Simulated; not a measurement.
# BP: alloy series

The parent structure is BP in the zinc blende structure (space group F-43m, No. 216; a = 4.537 Å).

The other end (x = 1) is AuB in the zinc blende structure (space group F-43m, No. 216; a hypothetical phase, not in the database extracts checked): 15.23 Å³/atom, gap zero; this end may not be an ambient phase.

Au replaces a fraction x of P; each row is one arrangement (x, atoms in the cell, starting space group or random), fully relaxed.

The values are results of r2SCAN, scalar-relativistic without spin-orbit coupling, not measurements.

```
Au fraction x         volume per atom (Å³/atom)
--------------------  -------------------------
0                                        11.671
0.25 (Pmm2, 8 atoms)                     12.414
0.5 (R3m, 4 atoms)                       13.125
0.75 (Cm, 8 atoms)                            ?
1                                        15.231
```

Task: Fit V(x) = (1 − x) V(0) + x V(1) − b x(1 − x) with the ends held (b = 0 is Vegard's rule) to the rows shown and predict the withheld row.

Result: Least squares on the printed values gives b = 1.12 Å³/atom, against 14.341 Å³/atom from the straight line alone (largest residual 0.062 Å³/atom); this predicts 14.132 Å³/atom, and the run gives 13.409 Å³/atom, 0.723 lower.

These are small ordered cells, not random alloys; other orderings at the same x differ. Whether these cells are dynamically stable was not tested. All final runs are without spin polarisation. Under x(Au) = 0.75, 8 atoms, Cm the cell changed shape so far that it is another structure.
